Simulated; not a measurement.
Levels about the gap of amorphous germanium selenide (Ge54Se108) (162 atoms in a cell of 4785 Å³, 4.32 g/cm³; zone centre alone, so wide bands show as single levels with stretches between that a denser mesh fills), at the geometry that PBE relaxed, where it gives 1.2 GPa on a denser mesh. The participation number counts the atoms over which a state spreads; weights are charges in smoothed Voronoi cells. The levels come from a single point, so bond lengths are those of that geometry. Method of the levels: PBE, scalar-relativistic without spin-orbit coupling, PAW (unnamed code default set, large-core Se). Sampling: the zone centre alone; Fermi-Dirac width 0.05 eV; no spin polarisation. At PBE the levels at both edges of the gap are localised (band-tail or defect states), and the nearest spread-out levels lie 0.9 eV apart at the zone centre.

The cell was made by melting and quenching with the CHGNet potential and then relaxed with DFT. The hot cell started wider than the set density and was brought back towards it in steps. It is the lowest in DFT energy of 8 quenches. It is a model cell: composition and starting density were chosen by hand, and all elements were melted together. No dispersion term was used. Its density started from a set value of 4.32 and ended at 4.32 g/cm³. The quench (nominally 43 K/ps over its main leg) was far faster than any real one, so the model tends to hold more defects than a real film. A cell of this size samples the disorder only roughly. The volume was held where the preparation left it and the shape relaxed, at a PBE pressure of 1.2 GPa. Stress components on the final sampling reach 1.2 GPa.

```json
[
 {"E - E(highest filled), eV": "-0.31", "filling": "filled", "participation number": "42.3", "largest on": "Ge, 3 neighbours", "weight Se": "0.80", "weight Ge": "0.20"},
 {"E - E(highest filled), eV": "-0.27", "filling": "filled", "participation number": "22.2", "largest on": "Se, 2 neighbours", "weight Se": "0.86", "weight Ge": "0.14"},
 {"E - E(highest filled), eV": "-0.24", "filling": "filled", "participation number": "30.2", "largest on": "Se, 2 neighbours", "weight Se": "0.87", "weight Ge": "0.13"},
 {"E - E(highest filled), eV": "-0.19", "filling": "filled", "participation number": "9.8", "largest on": "Se, 1 neighbours", "weight Se": "0.88", "weight Ge": "0.12"},
 {"E - E(highest filled), eV": "-0.12", "filling": "filled", "participation number": "14.7", "largest on": "Se, 1 neighbours", "weight Se": "0.87", "weight Ge": "0.13"},
 {"E - E(highest filled), eV": "-0.09", "filling": "filled", "participation number": "23.2", "largest on": "Se, 2 neighbours", "weight Se": "0.87", "weight Ge": "0.13"},
 {"E - E(highest filled), eV": "0.00", "filling": "filled", "participation number": "20.6", "largest on": "Se, 2 neighbours", "weight Se": "0.83", "weight Ge": "0.17"},
 {"E - E(highest filled), eV": "0.52", "filling": "empty", "participation number": "23.3", "largest on": "Se, 2 neighbours", "weight Se": "0.80", "weight Ge": "0.20"},
 {"E - E(highest filled), eV": "0.53", "filling": "empty", "participation number": "20.3", "largest on": "Se, 3 neighbours", "weight Se": "0.71", "weight Ge": "0.29"},
 {"E - E(highest filled), eV": "0.63", "filling": "empty", "participation number": "37.9", "largest on": "Ge, 4 neighbours", "weight Se": "0.65", "weight Ge": "0.35"},
 {"E - E(highest filled), eV": "0.76", "filling": "empty", "participation number": "59.1", "largest on": "Se, 2 neighbours", "weight Se": "0.70", "weight Ge": "0.30"},
 {"E - E(highest filled), eV": "0.76", "filling": "empty", "participation number": "61.4", "largest on": "Se, 3 neighbours", "weight Se": "0.68", "weight Ge": "0.32"},
 {"E - E(highest filled), eV": "0.80", "filling": "empty", "participation number": "66.9", "largest on": "Se, 2 neighbours", "weight Se": "0.71", "weight Ge": "0.29"},
 {"E - E(highest filled), eV": "0.87", "filling": "empty", "participation number": "85.9", "largest on": "Ge, 4 neighbours", "weight Se": "0.69", "weight Ge": "0.31"}
]
```

Most localised among these is the filled level at -0.19 eV, on a Se atom, which has 1 neighbours (Ge 2.29 Å).
